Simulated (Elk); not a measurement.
Input and output of a self-consistent single point for LaS (Fm-3m, 2 atoms in the cell) (Elk).

Level of theory: PBEsol, all-electron FP-LAPW, Elk's shipped species files, APW+lo basis with extra local orbitals run with Elk 10.2.4.

```yaml
crystal:
  lattice:
    - [0.00000, 2.95043, 2.95043]
    - [2.95043, 0.00000, 2.95043]
    - [2.95043, 2.95043, 0.00000]
  atoms:
    - { symbol: La, position: [0.00000, 0.00000, 0.00000] }
    - { symbol: S, position: [0.50000, 0.50000, 0.50000] }
```

Reference input (self-consistent single point, DFT, PBEsol, all-electron FP-LAPW, Elk's shipped species files, APW+lo basis with extra local orbitals): xctype = 22; rgkmax = 8; stype = 3; swidth = 0.00367493 Ha; ngridk = 4 4 4; gmaxvr = 14 1/bohr; nxlo = 2; lorbcnd = true; lmaxi = 2. This run's input differs from it in these lines:

```diff
@@ -10,3 +10,3 @@
 gmaxvr
-  14.0
+  4.5
```

Log, with long lists cut:

```
│ Self-consistent loop started │
│ Loop number : 1 │
 total energy                :     -8902.25074206
│ Loop number : 2 │
 total energy                :     -8902.22453775
RMS change in Kohn-Sham potential (target) :   0.2816284915     (  0.1000000000E-05)
Absolute change in total energy (target)   :   0.2620430973E-01 (  0.1000000000E-03)
│ Loop number : 3 │
 total energy                :     -8901.50198747
RMS change in Kohn-Sham potential (target) :   0.2588088117     (  0.1000000000E-05)
Absolute change in total energy (target)   :   0.7291013516     (  0.1000000000E-03)
│ Loop number : 4 │
   [... lines left out ...]
Absolute change in total energy (target)   :    116.9738180     (  0.1000000000E-03)
│ Loop number : 198 │
 total energy                :     -9125.71137881
RMS change in Kohn-Sham potential (target) :    5.821697413     (  0.1000000000E-05)
Absolute change in total energy (target)   :    214.4479855     (  0.1000000000E-03)
│ Loop number : 199 │
 total energy                :     -8865.19708088
RMS change in Kohn-Sham potential (target) :    1.563927785     (  0.1000000000E-05)
Absolute change in total energy (target)   :    206.9023016     (  0.1000000000E-03)
│ Loop number : 200 │
Reached self-consistent loops maximum

Energies :
 Fermi                       :      3.31498658945
 total energy                :     -8735.37374105

Density of states at Fermi energy :    110.4455378
 (states/Hartree/unit cell)

Estimated indirect band gap :   0.1004008700E-01
 from k-point      2 to k-point      3
Estimated direct band gap   :   0.1920534043E-01
 at k-point      2

Charges :
 core                        :    56.00000000
 valence                     :    17.00000000
 interstitial                :   0.5849726973
 muffin-tins (core leakage)
  species :    1 (La)
   atom    1                 :    54.48914605     (  0.4308014187E-01)
  species :    2 (S)
   atom    1                 :    17.92588125     (  0.2618473817E-01)
 total in muffin-tins        :    72.41502730
 total calculated charge     :    72.90797832
 total charge                :    73.00000000
 error                       :   0.9202168228E-01

│ Self-consistent loop stopped │
```

The run ended unconverged after 200 iterations. Elk doesn't use a gmaxvr below twice the largest |G+k| of the basis, so it raised the value set here to that limit, which is still too small. 

The starting cell comes from a database of computed structures (which also holds hypothetical and non-ambient phases and stackings), without a prior relaxation at this level. Its lattice was rescaled by up to half a per cent. Values depend on the basis (sphere radii, cutoffs, local orbitals), which need not be converged. The integrated charge misses the electron count noticeably, a sign of the coarse grid for density and potential: the reference input, with the same basis and a larger gmaxvr, converges.

These are the values that this program gave, and no reference: the integrated charge misses the electron count noticeably.

Cost on one core of a shared machine: roughly 2 min.
